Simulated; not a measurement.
# Effect of P → Al on ZnSiP2

Take ZnSiP2 in the chalcopyrite structure (space group I-42d, No. 122; a = 5.378 Å, c = 10.466 Å) as the base.

One thing is altered: full substitution P → Al, then cell and atoms are relaxed.

Method: r2SCAN/PAW, without spin-orbit coupling. Γ-centred 10×10×10 mesh, Fermi–Dirac width 0.05 eV, for the changed cell.

The volume per atom goes up by 3.378 Å³ to 22.29 Å³ and the lattice parameter a increases by 99.68 pm, from 537.8 pm to 637.4 pm. The c/a ratio decreases by 0.569 (1.946 → 1.377) and the shortest interatomic distance rises by 18.1 pm (225.6 pm → 243.7 pm). The band gap goes from 1.55 eV to zero.

Final structure:

```
CELL_PARAMETERS angstrom
     -3.18715     3.18715     4.38955
      3.18715    -3.18715     4.38955
      3.18715     3.18715    -4.38955
ATOMIC_POSITIONS crystal
  Zn 0.00000 0.00000 0.00000
  Zn 0.75000 0.25000 0.50000
  Si 0.50000 0.50000 0.00000
  Si 0.25000 0.75000 0.50000
  Al 0.37500 0.39251 0.51751
  Al 0.87500 0.85749 0.48249
  Al 0.14251 0.62500 0.01751
  Al 0.60749 0.12500 0.98249
```

No phonon test of stability was made. As relaxed here, Al2ZnSi is a hypothetical phase, not in the database extracts checked. The final runs are not spin-polarised. Al2ZnSi changed shape or symmetry markedly on relaxing and may have left the parent's structure type.
